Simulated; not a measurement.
Candidates (primitive cells; geometry: cell and atoms relaxed with PBE):
A. monolayer SnO (hypothetical GeS-type layer, not the litharge type of real SnO), a = 3.362 Å, b = 5.027 Å, c = 18.401 Å, α = 90.00°, β = 90.00°, γ = 90.00°
B. monolayer SnSe2, a = b = 3.868 Å, c = 19.100 Å, α = β = 90.00°, γ = 120.00°
C. monolayer SnS₂, a = b = 3.701 Å, c = 18.936 Å, α = β = 90.00°, γ = 120.00°

Q: Put the candidates in order of band gap, lowest first, for HSE06, rigid bands run with an electronic-structure code.

A: B (1.41 eV), C (2.38 eV), A (3.44 eV)

Spin-orbit coupling is left out.

All three are model free-standing layers, not matched to measured ones here; SnSe2 and SnS₂ are of the CdI₂ type.
